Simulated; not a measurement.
Base system: Bi2Te3 in the Bi2Te3 type structure (space group R-3m, No. 166; a = 4.395 Å, c = 31.384 Å (hexagonal axes)). Axes: x lies along a and z along c of the hexagonal cell.

All numbers come from plane-wave PAW DFT at the r2SCAN+rVV10 level (unnamed code 500 eV), without spin-orbit coupling.

Base values:

| Property | Value |
|---|---|
| Electron mass | 0.43 mₑ along c, 0.090 mₑ across (at Γ) |
| Volume per atom | 34.99 Å³ |
| Band gap | 0.68 eV |

Modification: compressive biaxial strain of 1.69 % in the plane normal to [001], as in epitaxy on a mismatched substrate; the out-of-plane cell vector and the atoms relax.

Q: What does the calculation give for the electron mass after the change?

A: The electron mass becomes 0.46 mₑ out of plane, 0.093 mₑ in plane (at Γ) (base: 0.43 mₑ along c, 0.090 mₑ across (at Γ)).

Q: What happens to the volume per atom?

A: The volume per atom shrinks by 0.526 Å³, from 34.99 Å³ to 34.47 Å³.

Q: How does this affect the band gap?

A: The band gap goes up by 0.16 eV (0.68 eV → 0.84 eV).

Q: Estimate the effect on the in-plane stress.

A: The mean in-plane stress (compression positive) comes out as +1.2 GPa.

Spin-orbit coupling, missing from these runs, inverts the band edges of Bi2Te3 at Γ and strongly changes its gap and masses. The gap, the masses and their shifts under strain therefore hold for the scalar-relativistic bands only, not for the real material. Effective masses come from finite differences of ±0.01 Å⁻¹. No phonon test of stability was made.
